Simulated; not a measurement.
**Stishovite (SiO2): smallest direct gap on the k points sampled by level of theory**

No measured gap is given here.

```
level (code)            value (eV)  cell (Å³/atom)
----------------------  ----------  --------------
LDA                  5.60            7.76
PBE                  5.62            7.76
PBEsol-D3(BJ)        5.55            7.75
r²SCAN+rVV10            …            7.75
Hartree–Fock        17.99            7.76
```

Task: Some entries are withheld; supply them.

Result: 
- r²SCAN+rVV10, value (eV): 6.56

Computed values are for a static lattice.  Values are at the measured cell (atoms relaxed with PBEsol); PBEsol-D3(BJ) at the level's own relaxed cell; r²SCAN+rVV10 at the level's own relaxed cell. Cutoffs and k meshes differ between the levels. The program's density-functional and Hartree–Fock values are scalar-relativistic unless marked +SOC, with PAW data made under PBE.
